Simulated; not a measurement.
# GaSe under a change: biaxial strain +4.43 %, plane normal [001], relaxed out of plane

Take GaSe in the beta-GaS type structure (space group P6_3/mmc, No. 194; a = 3.754 Å, c = 16.118 Å; layered, stacked along the Cartesian z axis) as the base. Axes: x lies along a and z along c of the hexagonal cell.

It is then changed as follows: biaxial strain +4.43 %, plane normal [001], relaxed out of plane (Cartesian); in-plane vectors clamped, the third vector and the atoms free.

Computed with DFT with r2SCAN+rVV10, PAW potentials and a 500 eV plane-wave cutoff, no spin-orbit coupling. Settings: 10×10×2 k-points, 0.05 eV Fermi–Dirac smearing.

| quantity | base | changed | shift |
|---|---|---|---|
| volume per atom | 24.58 Å³ | 26.12 Å³ | +1.54 Å³ |
| space group | P6_3/mmc (No. 194) | P6_3/mmc (No. 194) | – |
| pressure (mean of the normal stresses, compression positive) | 0.00 GPa | -3.08 GPa | -3.08 GPa |
| band gap | 1.47 eV | 0.46 eV | -1.01 eV |
| gap character | direct at Γ | direct at Γ | – |
| width of the top valence band | 2.33 eV | 2.32 eV | -0.01 eV |
| electron mass | 0.15 mₑ along c, 0.14 mₑ across (at Γ) | 0.072 mₑ out of plane, 0.12 mₑ in plane (at Γ) | – |
| hole mass | 0.12 mₑ along c, 1.8 mₑ across (at Γ) | 0.064 mₑ out of plane, 1.6 mₑ in plane (at Γ) | – |
| valence-band top at Γ (three highest levels, from the VBM) | 0.00, -1.26, -1.26 eV | 0.00, -1.56, -1.78 eV | – |
| valley order (the lowest conduction-band minima on the path, energy above the VBM, named in the base's zone) | Γ 1.47 eV; M (1/2, 0, 0) 1.49 eV; K (1/3, 1/3, 0) 1.70 eV | Γ 0.46 eV; M (0, 1/2, 0) 1.12 eV; K (-1/3, -1/3, 0) 1.77 eV | – |
| out-of-plane strain | – | -2.57 % | – |
| ratio −ε⊥/ε∥ | – | 0.58 | – |

Masses are band curvatures over ±0.01 Å⁻¹ around the edge. Stability against distortions was not tested.
